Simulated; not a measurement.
**IrO2 with two functionals, isotropic strain −5.60 %**

Take IrO₂ in the rutile structure (space group P4_2/mnm, No. 136; a = 4.529 Å, c = 3.180 Å) as the base.

(Cell as relaxed with PBE.)

Levels (PAW, earlier PAW set): PBE (420 eV, scalar-relativistic without spin-orbit coupling); r2SCAN (500 eV, no spin-orbit coupling).

Each level relaxes its own structure.

```
base                      PBE    r2SCAN
-------------------  --------  --------
volume per atom      10.87 Å³  10.61 Å³
lattice parameter a   4.529 Å   4.488 Å
band gap                 zero      zero
```

Perturbation: the cell is scaled by 0.9440 in all directions, atoms relaxed at fixed cell.

```csv
quantity,PBE,r2SCAN
"pressure (mean of the normal stresses, compression positive)",71.7 GPa,…
energy relative to the base (free energy F),+0.328 eV/atom,…
band gap,zero,…
```

Q: What does r2SCAN give?

A: 
- pressure (mean of the normal stresses, compression positive), r2SCAN: 79.0 GPa
- energy relative to the base (free energy F), r2SCAN: +0.353 eV/atom
- band gap, r2SCAN: zero

PBE's pressure lies 7.3 GPa below r2SCAN's; PBE's energy relative to the base lies 0.0255 eV/atom below r2SCAN's; the two agree on the band gap. Neither level is exact; r2SCAN is the comparison here, not a measurement.

No phonon test of stability was made. No Hubbard U is applied, and correlation can decide whether such a compound is a metal. The final runs are not spin-polarised.
